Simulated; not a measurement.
# V2O3: uniaxial strain ε_xx = +1.20 %

Base system: V2O3 in the corundum structure (space group R-3c, No. 167; a = 4.7746 Å, c = 14.2284 Å (hexagonal axes); ferromagnetic). Axes: x lies along a and z along c of the hexagonal cell.

Now apply this change: uniaxial strain ε_xx = +1.20 %, all other strain components held at zero, atoms relaxed at fixed cell.

Level of theory: PBEsol (PAW; 420 eV plane waves; without spin-orbit coupling). k-mesh 12×12×12 (Γ-centred); smearing 0.05 eV (Fermi–Dirac).

- Space group = C2/c (No. 15) (base R-3c (No. 167))
- Shortest interatomic distance = 1.952 Å (base 1.947 Å)
- Energy relative to the base (free energy F) = +1.5 meV/atom
- Band gap = zero (base zero)
- Magnetic state = ferromagnetic (base ferromagnetic)
- Largest internal atomic displacement = 0.011 Å
- Stress (xx, yy, zz, yz, xz, xy; compression positive) = (-4.2, -1.8, -2.4, 0.2, 0.0, 0.0) GPa (rough)

Cost of the whole job for the changed cell (relaxation, final SCF and bands): around 20 core-minutes (rough).

The magnetic state is the one reached from the starting moments; the real material's order can differ, and small cells can't hold many antiferromagnetic ones. Without a gap, meshes like the base's 12×12×12 leave anisotropic stresses uncertain by several tenths of a GPa, and small strain energies with them. Stability against distortions was not tested. No Hubbard U is applied, and correlation can decide whether such a compound is a metal. The base started in C2/c and relaxed to R-3c at this level.
